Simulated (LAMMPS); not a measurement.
Symmetric tilt boundaries about [001] in Al (fcc) at 0 K, each the lowest of many starting structures.

Level of theory: classical force field (static), pair style eam/alloy, file NiAlH_jea.eam.alloy; code LAMMPS.

```tsv
rotation (°)	energy	Σ	excess volume	plane
57.2	0.263 J/m²	157	0.52 Å	(11 6 0)
59.5	0.256 J/m²	65	0.50 Å	(740)
61.9	0.235 J/m²	17	0.50 Å	(530)
67.4	0.223 J/m²	13	0.51 Å	(320)
70	0.237 J/m²	149	0.54 Å	(10 7 0)
71.1	0.241 J/m²	37	0.44 Å	(750)
75.8	0.206 J/m²	65	0.45 Å	(970)
77.3	0.182 J/m²	41	0.41 Å	(540)
78.6	0.192 J/m²	101	0.40 Å	(11 9 0)
79.6	0.180 J/m²	61	0.37 Å	(650)
```

Caution: the potential EAM-type NiAlH_jea.eam.alloy is made for Ni, Ni3Al and hydrogen in them.

Caution (rows 67.4; 70; 75.8; 77.3): the lowest energy was reached by under three starts, so a lower structure may have been missed.
